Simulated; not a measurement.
The reference is BaO in the rock salt structure (space group Fm-3m, No. 225; a = 5.574 Å).

Modification: cell and atoms relaxed at a pressure of 15 GPa.

Levels (PAW): PBE (420 eV, scalar-relativistic without spin-orbit coupling); r2SCAN (500 eV, no spin-orbit coupling); HSE06 (420 eV, spin-orbit coupling left out); PBE+SOC (420 eV, noncollinear with spin-orbit coupling).

At the geometry relaxed with PBE, these levels gave the following band gaps, in shuffled order: (a) 1.81 eV, (b) 1.49 eV, (c) 1.45 eV, (d) 2.75 eV.

Q: Match each gap to its level.

A: (a) r2SCAN; (b) PBE; (c) PBE+SOC; (d) HSE06.

Single points use the geometry relaxed with PBE. HSE06 gaps are upper bounds (no full band path). Differences between runs with and without spin-orbit coupling are approximate. Load acts through the strain it causes; cell and atoms are relaxed under it. Whether these cells are dynamically stable was not tested. Competing high-pressure phases were not computed.
